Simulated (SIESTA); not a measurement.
## Worked example: self-consistent single point of GaAs (F-43m, 2 atoms in the cell) in SIESTA

Level of theory: GGA PBEsol, numerical atomic orbitals DZP, PseudoDojo PBEsol standard norm-conserving potentials (rewritten from UPF to PSML) run with SIESTA 5.4.2.

The input file:

```
# files in the folder: Ga.psml As.psml (PseudoDojo PBEsol standard)
SystemName  GaAs
SystemLabel gaas

NumberOfAtoms                2
NumberOfSpecies              2
%block ChemicalSpeciesLabel
  1 31 Ga
  2 33 As
%endblock ChemicalSpeciesLabel
LatticeConstant              4.015129 Ang
%block LatticeVectors
     0.000000000    0.707106795    0.707106795
     0.707106795    0.000000000    0.707106795
     0.707106795    0.707106795    0.000000000
%endblock LatticeVectors
AtomicCoordinatesFormat      Ang
%block AtomicCoordinatesAndAtomicSpecies
     0.000000000    0.000000000    0.000000000  1
     1.419562500    1.419562500    1.419562500  2
%endblock AtomicCoordinatesAndAtomicSpecies

XC.functional                GGA
XC.authors                   PBEsol
PAO.BasisSize                DZP
PAO.EnergyShift              0.005 Ry
MeshCutoff                   300 Ry
%block kgrid.MonkhorstPack
    5   0   0  0.0
    0   5   0  0.0
    0   0   5  0.0
%endblock kgrid.MonkhorstPack
OccupationFunction           FD
ElectronicTemperature        20.0 meV

MaxSCFIterations             150
SCF.Mixer.Method             Broyden
SCF.Mixer.Weight             0.2
SCF.Mixer.History            8
SCF.DM.Tolerance             1.0E-04
Diag.ParallelOverK           true
WriteForces                  true
```

The program printed (abridged):

```
reinit: Reading from file input.fdf

reinit: System Name: GaAs
reinit: System Label: gaas

coor:   Atomic-coordinates input format  =     Cartesian coordinates
coor:                                          (in Angstroms)

siesta: Atomic coordinates (Bohr) and species
siesta:      0.00000   0.00000   0.00000  1        1
siesta:      2.68258   2.68258   2.68258  2        2

siesta: System type = bulk

initatomlists: Number of atoms, orbitals, and projectors:      2    36    36

siesta: ******************** Simulation parameters ****************************
redata: Spin configuration                          = none
redata: Time-Reversal Symmetry                      = T
redata: Number of Atomic Species                    =        2
redata: Mesh Cutoff                                 =   300.0000 Ry
redata: Net charge of the system                    =     0.0000 |e|
redata: Min. number of SCF Iter                     =        0
redata: Max. number of SCF Iter                     =      150
redata: SCF convergence failure will abort job
redata: SCF mix quantity                            = Hamiltonian
redata: Mix DM or H after convergence               =   F
redata: Recompute H after scf cycle                 =   F
redata: Mix DM in first SCF step                    =   T
redata: No kicks to SCF
redata: DM Mixing Weight for Kicks                  =     0.5000
redata: Require Harris convergence for SCF          =   F
redata: Harris energy tolerance for SCF             =     0.000100 eV
redata: Require DM convergence for SCF              =   T
redata: DM tolerance for SCF                        =     0.000100
redata: Require EDM convergence for SCF             =   F
redata: EDM tolerance for SCF                       =     0.001000 eV
redata: Require H convergence for SCF               =   T
redata: Hamiltonian tolerance for SCF               =     0.001000 eV
redata: Require (free) Energy convergence for SCF   =   F
redata: (free) Energy tolerance for SCF             =     0.000100 eV
redata: Using DFT-D3 dispersion                     =   F
redata: Using Saved Data (generic)                  =   F
redata: Method of Calculation                       = Diagonalization
redata: Electronic Temperature                      =   232.0904 K
redata: Number of TDED substeps                     =        3
redata: Dynamics option                             = Single-point calculation
redata: Save all siesta data in one NC              =   F
redata: ***********************************************************************

%block SCF.Mixers
  Broyden
%endblock SCF.Mixers

%block SCF.Mixer.Broyden
  # Mixing method
  method broyden

  # Mixing options
  weight 0.2000
  weight.linear 0.2000
  weight.prime 0.2000
  history 8
%endblock SCF.Mixer.Broyden

DM_history_depth set to one: no extrapolation allowed by default for geometry relaxation
Size of DM history Fstack: 1
Total number of electrons:    28.000000
Total ionic charge:    28.000000

* ProcessorY, Blocksize:    1  37

* Orbital distribution balance (max,min):    36    36

 Kpoints in:           75 . Kpoints trimmed:           63

siesta: k-grid: Number of k-points = 63
siesta: k-points from Monkhorst-Pack grid
siesta: k-cutoff (effective) =    10.038 Ang
siesta: k-point supercell and displacements
siesta: k-grid:     5     0     0      0.000
siesta: k-grid:     0     5     0      0.000
siesta: k-grid:     0     0     5      0.000

diag: Algorithm                                     = D&C
diag: Parallel over k                               =   F
diag: Use parallel 2D distribution                  =   F
diag: Parallel block-size                           = 37
diag: Parallel distribution                         =     1 x     1
diag: Used triangular part                          = Lower
diag: Absolute tolerance                            =  0.100E-15
diag: Orthogonalization factor                      =  0.100E-05
diag: Memory factor                                 =  1.0000

superc: Internal auxiliary supercell:     5 x     5 x     5  =     125
superc: Number of atoms, orbitals, and projectors:    250   4500   4500

                        Single-point calculation

superc: Internal auxiliary supercell:     5 x     5 x     5  =     125
superc: Number of atoms, orbitals, and projectors:    250   4500   4500

outcell: Unit cell vectors (Ang):
        0.000000    2.839125    2.839125
        2.839125    0.000000    2.839125
        2.839125    2.839125    0.000000

outcell: Cell vector modules (Ang)   :    4.015129    4.015129    4.015129
outcell: Cell angles (23,13,12) (deg):     60.0000     60.0000     60.0000
outcell: Cell volume (Ang**3)        :     45.7703
new_DM -- step:     1
Initializing Density Matrix...

Attempting to read DM from file... Failed...
DM filled with atomic data:

InitMesh: MESH = 36 x 36 x 36 = 46656
InitMesh: Mesh cutoff (required, used) =   300.000   333.272 Ry

stepf: Fermi-Dirac step function

        iscf     Eharris(eV)        E_KS(eV)     FreeEng(eV)     dDmax    Ef(eV) dHmax(eV)
   scf:    1    -4957.450277    -4959.390393    -4959.390393  0.955489 -4.410313  3.170152
   scf:    2    -4959.581465    -4959.492194    -4959.492194  0.045888 -4.409530  2.094187
   scf:    3    -4959.583156    -4959.551757    -4959.551757  0.078266 -4.430732  0.493189
   scf:    4    -4959.556266    -4959.554256    -4959.554257  0.030308 -4.467582  0.073075
   scf:    5    -4959.554335    -4959.554299    -4959.554300  0.004469 -4.467434  0.018762
   scf:    6    -4959.554323    -4959.554311    -4959.554312  0.004042 -4.456853  0.002722
   scf:    7    -4959.554311    -4959.554311    -4959.554312  0.000581 -4.455319  0.000318
   scf:    8    -4959.554311    -4959.554311    -4959.554312  0.000012 -4.455292  0.000261

SCF Convergence by DM+H criterion
max |DM_out - DM_in|         :     0.0000119220
max |H_out - H_in|      (eV) :     0.0002607030
SCF cycle converged after 8 iterations

Using DM_out to compute the final energy and forces

siesta: E_KS(eV) =            -4959.5543

siesta: E_KS - E_eggbox =     -4959.5543

siesta: Atomic forces (eV/Ang):
     1    0.001214    0.001214    0.001214
     2   -0.001223   -0.001223   -0.001223
   Tot   -0.000010   -0.000010   -0.000010
   Max    0.001223
   Res    0.001218    sqrt( Sum f_i^2 / 3N )
   Max    0.001223    constrained

Stress tensor Voigt[x,y,z,yz,xz,xy] (kbar):       -8.94       -8.94       -8.94       -1.57       -1.57       -1.57
(Free)E + p*V (eV/cell)    -4959.2990
Target enthalpy (eV/cell)    -4959.5543

siesta: Program's energy decomposition (eV):
siesta: Ebs     =      -674.781851
siesta: Eions   =      5249.645011
siesta: Ena     =       162.532517
siesta: Ekin    =      3773.785481
siesta: Enl     =     -2452.340149
siesta: Eso     =         0.000000
siesta: Edftu   =         0.000000
siesta: DEna    =         9.227760
siesta: DUscf   =         0.316030
siesta: DUext   =         0.000000
siesta: Ex      =     -1135.448197
siesta: Ec      =       -67.982741
siesta: Exc     =     -1203.430939
siesta: Eharris =     -4959.554311
siesta: Etot    =     -4959.554311
siesta: FreeEng =     -4959.554312

siesta: Stress tensor (static) (eV/Ang**3):
siesta:    -0.005578   -0.000977   -0.000977
siesta:    -0.000977   -0.005578   -0.000977
siesta:    -0.000977   -0.000977   -0.005578

siesta: Cell volume =         45.770277 Ang**3

siesta: Pressure (static):
siesta:                Solid            Molecule  Units
siesta:           0.00006075          0.00006116  Ry/Bohr**3
siesta:           0.00557773          0.00561552  eV/Ang**3
siesta:           8.93650767          8.99705092  kBar
```

The run converged in 8 iterations.

The starting cell has typed, rounded lattice constants, without a prior relaxation at this level. Its lattice was rescaled by up to half a per cent. Values carry the incompleteness of an atom-centred basis.
